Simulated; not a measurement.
Consider SnO (space group P4/nmm, No. 129; layered, stacked along the Cartesian z axis).

```
SnO
1.0
    3.83709     0.00000     0.00000
    0.00000     3.83709     0.00000
    0.00000     0.00000     4.75881
Sn O
2 2
Direct
  0.50000   0.00000   0.75657
  0.00000   0.50000   0.24343
  0.50000   0.50000   0.00000
  0.00000   0.00000   0.00000
```

Cartesian axes are those of the cell as printed.

Level of theory: Kohn–Sham DFT with the PBE-D3(BJ) functional, run with PAW and 420 eV plane waves, no spin-orbit coupling.

For the base:

```
Quantity                          Value
-----------------------------  --------
Shortest interatomic distance  224.1 pm
```

Now apply this change: a pure shear with ε_xz = ε_zx = 0.0200; the atoms relax in the strained cell.

**Question.** What happens to the energy relative to the base?

**Answer.** The energy rises by 2.5 meV/atom.

**Question.** Predict the new shortest interatomic distance.

**Answer.** The shortest interatomic distance falls by 0.5 pm to 223.6 pm.

Stability against distortions was not tested. All final runs are without spin polarisation.
